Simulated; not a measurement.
Input:

End structure of the (100) surface of LaB6 in its 1x1 cell (cut with top plane B, bottom plane B), outermost plane spacing 0.83 Å in the ideal cut (one of several cuts of this face), with 0.667 La a cell over the bulk's ratio:

```
CELL_PARAMETERS angstrom
      4.15509     0.00000     0.00000
      0.00000     4.15509     0.00000
      0.00000     0.00000    26.00000
ATOMIC_POSITIONS crystal
  B  0.50000 0.50000 0.30811
  La 0.00000 0.00000 0.33978
  B  0.50000 0.50000 0.37054
  B  0.19957 0.50000 0.42020
  B  0.50000 0.19957 0.42020
  B  0.50000 0.80043 0.42020
  B  0.80043 0.50000 0.42020
  B  0.50000 0.50000 0.46812
  La 0.00000 0.00000 0.50000
  B  0.50000 0.50000 0.53188
  B  0.19957 0.50000 0.57980
  B  0.50000 0.19957 0.57980
  B  0.50000 0.80043 0.57980
  B  0.80043 0.50000 0.57980
  B  0.50000 0.50000 0.62946
  La 0.00000 0.00000 0.66022
  B  0.50000 0.50000 0.69189
```

Set-up: 17 atoms, B14La3, 10.0 Å thick at the start (thin: gaps and levels are the slab's own); mesh 9x9x1; 0.1 eV smearing; dipole correction on; all atoms relaxed; symmetry of the start imposed; no spin, no spin-orbit, no U.

Problem. What is the computed work function of the top face (PBE run with an electronic-structure code)?

Solution. 5.58 eV
